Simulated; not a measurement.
O interstitial in NbAs (I4_1md). All values below come from PBE, PAW (plane waves to 420 eV).

Input file:

Input:
```yaml
crystal:
  lattice:
    - [10.42161315, 0.0, 0.0]
    - [0.0, 10.42161315, 0.0]
    - [0.0, 0.0, 11.74970547]
  atoms:
    - { symbol: Nb, position: [-0.0002635232, 0.0016072343, 0.5000445562] }
    - { symbol: Nb, position: [-0.0006840964, 0.1692507822, 0.7501313101] }
    - { symbol: Nb, position: [0.1700363009, 0.0016045508, 0.2431050399] }
    - { symbol: Nb, position: [0.1646349498, 0.1682962012, 0.9967414119] }
    - { symbol: As, position: [-0.0019298853, 0.0015822628, 0.916882027] }
    - { symbol: As, position: [0.0000250839, 0.1686417655, 0.1668197724] }
    - { symbol: As, position: [0.1651681913, 0.0016010864, 0.6708609857] }
    - { symbol: As, position: [0.1589901365, 0.172356418, 0.4213238806] }
    - { symbol: Nb, position: [-0.0016646315, 0.3373685378, 0.5003439108] }
    - { symbol: Nb, position: [0.0002709917, 0.5016021466, 0.7498874673] }
    - { symbol: Nb, position: [0.1675014301, 0.3335525111, 0.2498328427] }
    - { symbol: Nb, position: [0.1668108714, 0.5015951767, 0.9996105217] }
    - { symbol: As, position: [-0.0005151884, 0.3358711239, 0.9178135825] }
    - { symbol: As, position: [0.0009866331, 0.5016171917, 0.1682818944] }
    - { symbol: As, position: [0.1665480739, 0.3354695465, 0.6677660444] }
    - { symbol: As, position: [0.1673232415, 0.5016200382, 0.4177227999] }
    - { symbol: Nb, position: [-0.001663127, 0.6658553779, 0.5003529103] }
    - { symbol: Nb, position: [-0.0006970695, 0.8339355506, 0.7501331004] }
    - { symbol: Nb, position: [0.167510421, 0.6696717294, 0.2498225132] }
    - { symbol: Nb, position: [0.1646360281, 0.8348775925, 0.9967383536] }
    - { symbol: As, position: [-0.000505616, 0.6673017621, 0.9178153077] }
    - { symbol: As, position: [0.0000289336, 0.8345291185, 0.1667976653] }
    - { symbol: As, position: [0.1665398835, 0.6677442507, 0.6677585953] }
    - { symbol: As, position: [0.1589831598, 0.8308771601, 0.4213124837] }
    - { symbol: Nb, position: [0.3333333333, 0.0016278422, 0.5098021662] }
    - { symbol: Nb, position: [0.3333333333, 0.1694541546, 0.7499362952] }
    - { symbol: Nb, position: [0.4966303658, 0.0016045508, 0.2431050399] }
    - { symbol: Nb, position: [0.5020317168, 0.1682962012, 0.9967414119] }
    - { symbol: As, position: [0.3333333333, 0.0015954973, 0.9163015269] }
    - { symbol: As, position: [0.3333333333, 0.1756740097, 0.1579019677] }
    - { symbol: As, position: [0.5014984754, 0.0016010864, 0.6708609857] }
    - { symbol: As, position: [0.5076765302, 0.172356418, 0.4213238806] }
    - { symbol: Nb, position: [0.3333333333, 0.3330667473, 0.4991376527] }
    - { symbol: Nb, position: [0.3333333333, 0.5016099081, 0.7492691821] }
    - { symbol: Nb, position: [0.4991652366, 0.3335525111, 0.2498328427] }
    - { symbol: Nb, position: [0.4998557953, 0.5015951767, 0.9996105217] }
    - { symbol: As, position: [0.3333333333, 0.3356958061, 0.9168191543] }
    - { symbol: As, position: [0.3333333333, 0.5015988518, 0.1682270536] }
    - { symbol: As, position: [0.5001185928, 0.3354695465, 0.6677660444] }
    - { symbol: As, position: [0.4993434251, 0.5016200382, 0.4177227999] }
    - { symbol: Nb, position: [0.3333333333, 0.6701709622, 0.4991462863] }
    - { symbol: Nb, position: [0.3333333333, 0.8337498114, 0.7499379654] }
    - { symbol: Nb, position: [0.4991562456, 0.6696717294, 0.2498225132] }
    - { symbol: Nb, position: [0.5020306386, 0.8348775925, 0.9967383536] }
    - { symbol: As, position: [0.3333333333, 0.6675275373, 0.9168571529] }
    - { symbol: As, position: [0.3333333333, 0.8275626313, 0.1579058329] }
    - { symbol: As, position: [0.5001267831, 0.6677442507, 0.6677585953] }
    - { symbol: As, position: [0.5076835069, 0.8308771601, 0.4213124837] }
    - { symbol: Nb, position: [0.6669301899, 0.0016072343, 0.5000445562] }
    - { symbol: Nb, position: [0.667350763, 0.1692507822, 0.7501313101] }
    - { symbol: Nb, position: [0.8333333333, 0.0015776677, 0.2485709431] }
    - { symbol: Nb, position: [0.8333333333, 0.1691721501, 0.9987741199] }
    - { symbol: As, position: [0.668596552, 0.0015822628, 0.916882027] }
    - { symbol: As, position: [0.6666415827, 0.1686417655, 0.1668197724] }
    - { symbol: As, position: [0.8333333333, 0.0016076892, 0.6684939682] }
    - { symbol: As, position: [0.8333333333, 0.1685622487, 0.4174622097] }
    - { symbol: Nb, position: [0.6683312981, 0.3373685378, 0.5003439108] }
    - { symbol: Nb, position: [0.666395675, 0.5016021466, 0.7498874673] }
    - { symbol: Nb, position: [0.8333333333, 0.3347841159, 0.2487736036] }
    - { symbol: Nb, position: [0.8333333333, 0.5015945543, 1.0008347739] }
    - { symbol: As, position: [0.6671818551, 0.3358711239, 0.9178135825] }
    - { symbol: As, position: [0.6656800335, 0.5016171917, 0.1682818944] }
    - { symbol: As, position: [0.8333333333, 0.3355506433, 0.668848742] }
    - { symbol: As, position: [0.8333333333, 0.5016102762, 0.4156367138] }
    - { symbol: Nb, position: [0.6683297937, 0.6658553779, 0.5003529103] }
    - { symbol: Nb, position: [0.6673637361, 0.8339355506, 0.7501331004] }
    - { symbol: Nb, position: [0.8333333333, 0.6684134697, 0.2487839936] }
    - { symbol: Nb, position: [0.8333333333, 0.8339862846, 0.998767857] }
    - { symbol: As, position: [0.6671722826, 0.6673017621, 0.9178153077] }
    - { symbol: As, position: [0.6666377331, 0.8345291185, 0.1667976653] }
    - { symbol: As, position: [0.8333333333, 0.6676368822, 0.6688338981] }
    - { symbol: As, position: [0.8333333333, 0.8346346715, 0.4174621654] }
    - { symbol: O, position: [0.3333333333, 0.0016773555, 0.3401168215] }
  host:
    repeats: [3, 3, 1]
    atoms:
      - { symbol: Nb, position: [0.0, 0.0, 0.4993831] }
      - { symbol: Nb, position: [0.0, 0.5, 0.7493831] }
      - { symbol: Nb, position: [0.5, 0.0, 0.2493831] }
      - { symbol: Nb, position: [0.5, 0.5, 0.9993831] }
      - { symbol: As, position: [0.0, 0.0, 0.9176169] }
      - { symbol: As, position: [0.0, 0.5, 0.1676169] }
      - { symbol: As, position: [0.5, 0.0, 0.6676169] }
      - { symbol: As, position: [0.5, 0.5, 0.4176169] }
basis:
  ecutwfc: 420
  ecutrho_ratio: 4
  xc_grid: 2
kpoints:
  mp_grid: { grid: [4, 4, 3], shift: [0.5, 0.5, 0.0] }
hamiltonian:
  xc: pbe
  dispersion: none
  pseudopotentials: { kind: paw }
scf:
  n_extra_bands: 111
  occupations: { method: fermi_dirac, width: 0.05 }
checkpoint:
  read: qp0m0.run
  write: qp0m0.mesh.run
  write_every: 1000
  write_wavefunctions: false
output:
  forces: true
  eigenvalues: true
  eigenstates:
    kpoints:
      - [0.0, 0.0, 0.0]
    e_range: [-1.0, 1.0]
    localisation: true
```

Log, shortened and rounded:

```
WARN dft: RAYON_NUM_THREADS=8 ignored (pool sized by the plan → 8); use --threads N
Pseudopotentials: kind: paw
Pseudopotential: Nb, paw, valence charge 13
Pseudopotential: As, paw, valence charge 15
Pseudopotential: O, paw, valence charge 6
Functional definition: PBE
Crystal: 73 atoms, lattice volume = 1276.136 Å³
Basis set: ecut = 420 eV, 25019 PW (Γ), exchange–correlation on 144×144×160 points (8 copies of the dense FFT grid, shifted against one another)
Bands: 618, of which v1, the nominal top of the filled ones, is band 507 counted from 1 (506 counted from 0)
Symmetry: 2 space group operations
Space group: Pm (ITA 6), of the structure as read, at distance tolerance 1.1e-4 Å
k-points: 12 of 48 (time reversal used)
Initial density: read from a saved state, or passed on in memory by an earlier SCF of this step, an earlier step, the calling program or the single point that …
Stability of the state it starts from, as read at its close in the unpolarized treatment …
Initial wavefunctions: pseudopotential atomic-orbital guess
Eigensolver: davidson
Functional: x = pbe(κ = 0.804, μ = 0.219515), c = pbe(β = 0.066725)
WARN: concurrent solve slots capped 8 → 3 …
iter 1 solved again at ethr=5.32e-9 eV; its pass at ethr=3.10e-3 eV (dr2=5.39e-5 eV) is discarded
SCF iter   1: F=—  HF=-339319.704710 eV  |F-HF|=—  |Δ(HF+E_count)|=         —  Δρ=1.59e-7  dr2=4.65e-10  ethr=5.32e-9  ⟨swp⟩=3.1  Hψ=49357  notcnv=0
all-band conjugate gradients solve this SCF's bands
preconditioner: auto → Resta (q_TF=auto, 2.626 Å⁻¹)
iter 2 did not close the SCF: its close was put off for the readings that it lacked (scf_convergence_deferred on its scf_iter line)
SCF iter   2: F=-339319.704710 eV  HF=-339319.704710 eV  |F-HF|=0.00e0  |Δ(HF+E_count)|=   1.28e-8  Δρ=7.87e-8  dr2=1.04e-10  ethr=1.00e-12  ⟨swp⟩=3.0  Hψ=14142  notcnv=0
iter 3 did not close the SCF: its close was put off for the readings that it lacked (scf_convergence_deferred on its scf_iter line)
SCF iter   3: F=-339319.704710 eV  HF=-339319.704710 eV  |F-HF|=3.49e-10  |Δ(HF+E_count)|=  1.75e-10  Δρ=5.19e-8  dr2=4.57e-11  ethr=1.00e-12  ⟨swp⟩=1.0  Hψ=7416  notcnv=0
iter 4 did not close the SCF: its close was put off for the readings that it lacked (scf_convergence_deferred on its scf_iter line)
SCF iter   4: F=-339319.704710 eV  HF=-339319.704710 eV  |F-HF|=0.00e0  |Δ(HF+E_count)|=  5.82e-11  Δρ=2.04e-8  dr2=7.46e-12  ethr=1.00e-12  ⟨swp⟩=1.0  Hψ=7416  notcnv=0
iter 5 did not close the SCF: its close was put off for the readings that it lacked (scf_convergence_deferred on its scf_iter line)
SCF iter   5: F=-339319.704710 eV  HF=-339319.704710 eV  |F-HF|=2.33e-10  |Δ(HF+E_count)|=    0.00e0  Δρ=1.01e-8  dr2=1.95e-12  ethr=1.00e-12  ⟨swp⟩=1.0  Hψ=7416  notcnv=0
SCF iter   6: F=-339319.704710 eV  HF=-339319.704710 eV  |F-HF|=1.16e-10  |Δ(HF+E_count)|=  1.16e-10  Δρ=6.94e-9  dr2=9.22e-13  ethr=1.00e-12  ⟨swp⟩=1.2  Hψ=15161  notcnv=0
SCF 1 converged in 6 iterations: F = -339319.704710 eV  dr2 = 9.22e-13
NSCF: frozen V_eff on 1 k-points
SCF converged after 6 iterations
Stability not checked: this state was not tested for a lower state beside it, because too few of the mixer's solves of this state at the end of the SCF gave a …
Free energy (F): -339319.704710 eV
Harris-Foulkes:  -339319.704710 eV  (|F-HF|=1.16e-10)
Internal energy: -339319.649955 eV  (E = F + TS)
E sigma→0 (E₀):  -339319.677332 eV
Entropy (-TS):   -0.054755 eV (-0.750 meV/atom)
Fermi energy:    16.050860 eV
--- Per-component energies (eV) ---
  E_band       = -8967.230953
  E_kinetic    = 18128.446481
  E_local      = -78964.225186  (includes V_loc(G=0)·N_el)
  E_nonlocal   = -19773.247832
  E_hartree    = 38946.208673
  E_xc         = -9280.737884
  E_vxc        = -10667.623291  (∫ρ·V_xc dr)
  E_paw        = -176890.497426  (= ΣΔE_a)
  E_vpaw       = 4416.998544  (= ΣTr[D̂ρ^β])
  E_aug_tail   = 0.002988  (compensation charges beyond the density's cutoff)
  E_ewald      = -111485.599769
  E_smearing   = -0.054755  (= −TS)
  E_closure    = -0.000000  (closes the sum)
  Σ components = -339319.704710   (vs F -339319.704710, Δ=0.00e0)
  [band-id]    e_kinetic+e_local+e_nonlocal+2·e_hartree+e_vxc+e_vpaw+e_augmentation_tail = -8967.230949   (vs E_band -8967.230953, Δ=3.61e-6)
--- Forces (eV/Å), atoms counted from 1 ---
  atom   1  Nb    -0.00090040     0.00007228    -0.00134234
  atom   2  Nb    -0.00123448     0.00038190     0.00122226
  atom   3  Nb    -0.00172933     0.00078286     0.00134020
  atom   4  Nb     0.00048685     0.00235892     0.00027592
  atom   5  As     0.00080883     0.00114777     0.00015354
  atom   6  As     0.00196318     0.00105726    -0.00223120
  atom   7  As    -0.00046555    -0.00049512     0.00099529
  atom   8  As    -0.00117833    -0.00010317     0.00023316
  atom   9  Nb    -0.00003870     0.00095127     0.00040743
  atom  10  Nb    -0.00005828    -0.00101774     0.00040999
  atom  11  Nb    -0.00039023    -0.00149964    -0.00070596
  atom  12  Nb    -0.00082723    -0.00027690    -0.00147111
  atom  13  As     0.00068892     0.00061121     0.00042861
  atom  14  As    -0.00071961    -0.00154363     0.00060111
  atom  15  As    -0.00058548    -0.00018521    -0.00111120
  atom  16  As    -0.00062864    -0.00048847     0.00028256
  atom  17  Nb     0.00029771    -0.00176514    -0.00202954
  atom  18  Nb    -0.00035105     0.00056829     0.00023433
  atom  19  Nb     0.00010279     0.00002768     0.00059547
  atom  20  Nb     0.00050202     0.00068753     0.00135695
  atom  21  As    -0.00020114     0.00059376    -0.00060759
  atom  22  As     0.00135844     0.00104589    -0.00003407
  atom  23  As     0.00082715     0.00001314     0.00068190
  atom  24  As     0.00108050    -0.00037310     0.00065388
  atom  25  Nb    -0.00000000    -0.00187234    -0.00094270
  atom  26  Nb    -0.00000000    -0.00101002    -0.00131761
  atom  27  Nb     0.00172933     0.00078286     0.00134020
  atom  28  Nb    -0.00048685     0.00235892     0.00027592
  atom  29  As     0.00000000     0.00010982     0.00074054
  atom  30  As    -0.00000000    -0.00069988    -0.00137832
  atom  31  As     0.00046555    -0.00049512     0.00099529
  atom  32  As     0.00117833    -0.00010317     0.00023316
  atom  33  Nb     0.00000000     0.00048412     0.00243272
  atom  34  Nb     0.00000000     0.00080988     0.00095485
  atom  35  Nb     0.00039023    -0.00149964    -0.00070596
  atom  36  Nb     0.00082723    -0.00027690    -0.00147111
  atom  37  As     0.00000000    -0.00236782     0.00206135
  atom  38  As     0.00000000     0.00066498     0.00114575
  atom  39  As     0.00058548    -0.00018521    -0.00111120
  atom  40  As     0.00062864    -0.00048847     0.00028256
  atom  41  Nb     0.00000000    -0.00076767     0.00043408
  atom  42  Nb    -0.00000000    -0.00047197    -0.00115721
  atom  43  Nb    -0.00010279     0.00002768     0.00059547
  atom  44  Nb    -0.00050202     0.00068753     0.00135695
  atom  45  As    -0.00000000    -0.00230495    -0.00325229
  atom  46  As    -0.00000000     0.00002748    -0.00113059
  atom  47  As    -0.00082715     0.00001314     0.00068190
  atom  48  As    -0.00108050    -0.00037310     0.00065388
  atom  49  Nb     0.00090040     0.00007228    -0.00134234
  atom  50  Nb     0.00123448     0.00038190     0.00122226
  atom  51  Nb     0.00000000     0.00202672     0.00390552
  atom  52  Nb     0.00000000     0.00121338    -0.00064868
  atom  53  As    -0.00080883     0.00114777     0.00015354
  atom  54  As    -0.00196318     0.00105726    -0.00223120
  atom  55  As     0.00000000    -0.00106854     0.00068903
  atom  56  As    -0.00000000    -0.00036171    -0.00022476
  atom  57  Nb     0.00003870     0.00095127     0.00040743
  atom  58  Nb     0.00005828    -0.00101774     0.00040999
  atom  59  Nb     0.00000000     0.00142115     0.00169433
  atom  60  Nb     0.00000000    -0.00036781     0.00029464
  atom  61  As    -0.00068892     0.00061121     0.00042861
  atom  62  As     0.00071961    -0.00154363     0.00060111
  atom  63  As    -0.00000000    -0.00012572    -0.00093257
  atom  64  As     0.00000000    -0.00061861     0.00005761
  atom  65  Nb    -0.00029771    -0.00176514    -0.00202954
  atom  66  Nb     0.00035105     0.00056829     0.00023433
  atom  67  Nb     0.00000000     0.00049838    -0.00029759
  atom  68  Nb    -0.00000000     0.00063037    -0.00090126
  atom  69  As     0.00020114     0.00059376    -0.00060759
  atom  70  As    -0.00135844     0.00104589    -0.00003407
  atom  71  As     0.00000000     0.00071914     0.00148249
  atom  72  As     0.00000000     0.00191388     0.00111470
  atom  73  O     -0.00000000    -0.00358500    -0.00550507
  max |Σ_I F_I| component: 1.88e-6 eV/Å
--- Band table (eV; the first three rows and the last of 12) ---
  k-point 0: bands = [bands 496 to 517 of 618] ["15.3707", "15.3941", "15.4007", "15.4044", "15.4492", "15.5199", "15.5420", "15.5733", "15.7153", "15.7270", "15.8663", "15.9836", "16.2329", "16.2572", "16.2657", "16.3775", "16.5058", "16.5772", "16.6128", "16.6333", "16.6997", "16.7131"]
  k-point 1: bands = [bands 496 to 517 of 618] ["15.3631", "15.3728", "15.4314", "15.4945", "15.6425", "15.6489", "15.6848", "15.7024", "15.7908", "15.7956", "15.9157", "15.9465", "16.1922", "16.2083", "16.2596", "16.2967", "16.3265", "16.3773", "16.4273", "16.5432", "16.6810", "16.7348"]
  k-point 2: bands = [bands 496 to 517 of 618] ["15.3630", "15.3729", "15.4314", "15.4944", "15.6424", "15.6489", "15.6848", "15.7024", "15.7908", "15.7957", "15.9157", "15.9465", "16.1921", "16.2083", "16.2597", "16.2968", "16.3265", "16.3772", "16.4273", "16.5432", "16.6810", "16.7349"]
  k-point 11: bands = [bands 496 to 517 of 618] ["15.3145", "15.3269", "15.3444", "15.3804", "15.3903", "15.4079", "15.4157", "15.4295", "15.4650", "15.5328", "15.6258", "15.6464", "16.3112", "16.3589", "16.4187", "16.5131", "16.6282", "16.6451", "16.6699", "16.6822", "16.6931", "16.7183"]
```
